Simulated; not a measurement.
The starting structures come from a database of crystals and need not be the phases stable at ambient conditions.

# Evanescent states of WO₃ (P4/ncc, not sure to be the ambient phase, 16 atoms a cell, 13.5 Å³ an atom, -2 GPa at this level) along the normal of (100)

All values below come from PBEsol (plane waves, PAW).

No gap correction and no spin-orbit coupling; mid-gap values are interpolated between computed energies.

Energies count from the valence-band top; κ is the least over a 6×4 mesh across the current.

```json
[
 {"E (eV)": "0.04", "κ (1/Å)": "0.113", "where": "Γ"},
 {"E (eV)": "0.10", "κ (1/Å)": "0.127", "where": "Γ"},
 {"E (eV)": "0.17", "κ (1/Å)": "0.133", "where": "Γ"},
 {"E (eV)": "0.24", "κ (1/Å)": "0.136", "where": "Γ"},
 {"E (eV)": "0.32", "κ (1/Å)": "[?]", "where": "Γ"},
 {"E (eV)": "0.39", "κ (1/Å)": "[?]", "where": "Γ"},
 {"E (eV)": "0.46", "κ (1/Å)": "[?]", "where": "Γ"},
 {"E (eV)": "0.53", "κ (1/Å)": "[?]", "where": "Γ"},
 {"E (eV)": "0.59", "κ (1/Å)": "[?]", "where": "Γ"},
 {"E (eV)": "0.67", "κ (1/Å)": "[?]", "where": "Γ"},
 {"E (eV)": "0.73", "κ (1/Å)": "0.113", "where": "Γ"},
 {"E (eV)": "0.81", "κ (1/Å)": "[?]", "where": "Γ"},
 {"E (eV)": "0.88", "κ (1/Å)": "0.093", "where": "Γ"},
 {"E (eV)": "0.94", "κ (1/Å)": "0.079", "where": "off Γ"},
 {"E (eV)": "1.01", "κ (1/Å)": "0.058", "where": "off Γ"},
 {"E (eV)": "1.08", "κ (1/Å)": "0.013", "where": "Γ"}
]
```

Question: Fill in the missing entries.

Answer: 
- 0.32, κ (1/Å): 0.137
- 0.39, κ (1/Å): 0.137
- 0.46, κ (1/Å): 0.135
- 0.53, κ (1/Å): 0.131
- 0.59, κ (1/Å): 0.126
- 0.67, κ (1/Å): 0.121
- 0.81, κ (1/Å): 0.105
